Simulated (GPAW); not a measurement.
A working GPAW input for Ag₇NO₁₁ (R3m, 19 atoms in the cell) (DFT PBEsol, plane waves, GPAW PAW datasets PBEsol (made by gpaw-setup)):

```python
from ase import Atoms
from ase.units import GPa
from gpaw import GPAW, PW

atoms = Atoms(['Ag', 'Ag', 'Ag', 'Ag', 'Ag', 'Ag', 'Ag', 'N', 'O', 'O', 'O', 'O', 'O', 'O', 'O', 'O', 'O', 'O', 'O'],
              cell=[[3.619225, 2.089561, 5.656853],
                    [-3.619225, 2.089561, 5.656853],
                    [0.000000, -4.179121, 5.656853]],
              scaled_positions=[[0.999310, 0.999310, 0.999310],
                                [0.498060, 0.001080, 0.001080],
                                [0.001080, 0.498060, 0.001080],
                                [0.001080, 0.001080, 0.498060],
                                [0.500150, 0.500150, 0.000290],
                                [0.000290, 0.500150, 0.500150],
                                [0.500150, 0.000290, 0.500150],
                                [0.500040, 0.500040, 0.500040],
                                [0.580650, 0.144780, 0.144780],
                                [0.144780, 0.580650, 0.144780],
                                [0.144780, 0.144780, 0.580650],
                                [0.137270, 0.137270, 0.137270],
                                [0.600870, 0.600870, 0.298440],
                                [0.298440, 0.600870, 0.600870],
                                [0.600870, 0.298440, 0.600870],
                                [0.856150, 0.856150, 0.417550],
                                [0.417550, 0.856150, 0.856150],
                                [0.856150, 0.417550, 0.856150],
                                [0.862290, 0.862290, 0.862290]],
              pbc=True)

calc = GPAW(mode=PW(900),
            xc='PBEsol',
            kpts=(3, 3, 3),
            occupations={'name': 'marzari-vanderbilt', 'width': 0.2},
            nbands=-23,
            convergence={'forces': 0.001},
            symmetry={'symmorphic': False, 'tolerance': 0.0005},
            maxiter=120)

atoms.calc = calc

energy = atoms.get_potential_energy()
print('Energy (eV):', round(energy, 6))
forces = atoms.get_forces()
print('Forces (eV/Ang):')
print(forces.round(5))
stress = atoms.get_stress()
print('Stress (GPa, Voigt):', (stress / GPa).round(4))
```

The run converged in 26 iterations: free energy E − TS (from the program's reference atoms) -95.3826 eV; Fermi level (on the code's own zero) 4.06 eV; largest force (vector length) 0.559 eV/Å. Each of these slips is then made, one at a time:

(1)
fractional coordinates typed as Cartesian

(2)
```diff
-            nbands=-23,
+            nbands=94,
```

Problem. What happens in each case?

Solution. 
(1) Fractional and Cartesian coordinates mixed up. The program stopped with an error, with the message: numpy.linalg.LinAlgError: The leading minor of order 31 of B is not positive definite. The factorization of B could not be completed and no eigenvalues or eigenvectors were computed..

(2) Too few bands. The program stopped before any SCF iteration, with the message: ValueError: Too few bands! Electrons: 190.000000, bands: 94.

The starting cell comes from a database of computed structures (which also holds hypothetical and non-ambient phases and stackings), without a prior relaxation at this level. The run gives no clean gap (levels at the Fermi energy touch, overlap or are partly filled at this smearing), which alone does not show that the compound is a metal.

Left out of this page: 4 runs of the series outside the window shown, repeating another row's setting, or not comparable.
